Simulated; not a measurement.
rock salt LiBr, (110) cell, strained to NaCl (held in plane at the lattice of NaCl): strain +3.40 and +3.40 % in plane, -1.65 % along the normal after relaxing.

```yaml
crystal:
  lattice:
    - [4.02854, 0.00000, 0.00000]
    - [0.00000, 5.69721, 0.00000]
    - [0.00000, 0.00000, 3.83194]
  atoms:
    - { symbol: Li, position: [0.00000, 0.00000, 0.00000] }
    - { symbol: Br, position: [0.00000, 0.50000, 0.00000] }
    - { symbol: Li, position: [0.50000, 0.50000, 0.50000] }
    - { symbol: Br, position: [0.50000, 0.00000, 0.50000] }
```

Methods: PBE (plane waves to 420 eV, PAW); HSE06 (plane waves to 420 eV, PAW). Geometries and values that name no level are of the first. Scalar-relativistic, without spin–orbit coupling; PBE gaps are too small against experiment. Its k-point mesh 8×6×8, Fermi–Dirac width 0.01 eV. HSE06 ran on meshes of its own (5×4×5); its edges and gaps are taken over the mesh and over extra points off it, mostly where PBE has its edges.

All levels ran on one geometry.

```
level   mesh  gap (eV)  valence edge over the mean potential (eV)  conduction edge (eV)
-----  -----  --------  -----------------------------------------  --------------------
PBE    8×6×8      4.56                                       0.50                  5.06
HSE06  5×4×5      5.76                                      -0.33                  5.42
```
